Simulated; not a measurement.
Results of PBE-D4 (plane waves, PAW) for ZrO2 (Pca2₁, No. 29).

Numerical settings: plane-wave cutoff 500 eV, 8×8×8 k mesh, gaussian smearing 0.02 eV, scalar-relativistic PAW data made under PBE.

Cell (relaxed at this level):

Space group Pca2₁ (No. 29); a = 5.2894 Å, b = 5.0718 Å, c = 5.0980 Å, α = 90.00°, β = 90.00°, γ = 90.00°

```json
[
 {"atom": "Zr", "site": "4a", "symmetry": "1", "x": "0.4693", "y": "0.7335", "z": "0.2483"},
 {"atom": "O", "site": "4a", "symmetry": "1", "x": "0.2707", "y": "0.4630", "z": "0.0004"},
 {"atom": "O", "site": "4a", "symmetry": "1", "x": "0.6337", "y": "0.0680", "z": "0.1074"}
]
```

Question: Estimate the band gap that the calculation returns.

Answer: 
- band gap: 3.89 eV (on the SCF k mesh)

Spin–orbit coupling is not included.

The result took around 10 core-minutes (rough).

The program is a code for electronic structure.
